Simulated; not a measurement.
Base system: CaSe in the rock salt structure (space group Fm-3m, No. 225; a = 5.9579 Å). Axes: x, y, z lie along the cube axes.

The values are results of PBE, PAW, 420 eV (no spin-orbit coupling), not measurements.

Base values:

| Quantity | Result |
|---|---|
| Pressure | 0.00 GPa |
| Band gap | 2.08 eV |

It is then changed as follows: the cell is stretched by 2.50 % along z with no lateral relaxation, atoms relaxed at fixed cell.

Task: How does this affect the pressure and band gap?

Result: The pressure (mean of the normal stresses, compression positive) goes from zero to -1.05 GPa; the band gap grows by 0.05 eV, from 2.08 eV to 2.13 eV.

The cells carry an imposed strain or load. No phonon test of stability was made.
